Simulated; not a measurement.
# HgSe: strain along the normal

HgSe (zinc blende, F-43m, 28.833 Å³/atom at rest) under an equal strain ε in the (001) plane with the normal axis free, as in a coherent film. PBEsol in a plane-wave DFT program (PAW, default set), 420 eV, 9×9×9 Γ-centred mesh, Fermi-Dirac smearing 0.05 eV; ions are relaxed within the symmetry of each cell.

Here s stands for strain and y for normal strain.

```csv
strain (%),normal strain (%)
-1.50,2.26
-1.00,1.52
-0.50,0.77
0.00,0.00
0.50,-0.75
1.00,-1.52
1.50,-2.29
3.00,?
```

Task: Using a straight line, estimate the missing y at s = 3.00 from the other rows, showing the fit.

Result: Means: s 0, y -0.001. About the means, the sum of products is -10.625 and the sum of squares of s is 7.0000; the slope is their ratio. Least squares gives y = -0.001 - 1.5179·s. Residuals (row less fit): -0.016, 0.003, 0.012, 0.001, 0.010, -0.001, -0.012; standard error 0.011 (degrees of freedom: 5). The slope, -1.52 ± 0.00, is the elastic response of the normal axis, −2C12/C11 for this plane. At the withheld row, y = -0.001 - 1.5179 × 3.0 = -4.555%. The calculation gives -4.64%, 0.085% below the prediction (1.2 % of the range of y in the table). The row lies outside the fitted rows, so this is an extrapolation. From the scatter of the fitted rows alone, a prediction at this place has a standard error of 0.018%, so the miss is 4.7 times that.

One order more, fitted to all 13 runs of the series, follows each within 0.01, so the miss is the next term of a smooth law. This level leaves no gap over 0.05 eV at strain -1.50, -1.00, -0.50, 0.00, 0.50, 1.00, 1.50, 3.00, where the mesh may be coarse. Rows are the converged runs of the series near zero and its far end; series whose fitted rows scatter by over a few per cent of the range, as at a crossing or softening among them, aren't shown in this form. Most that stay on the fit to the last digits aren't either.
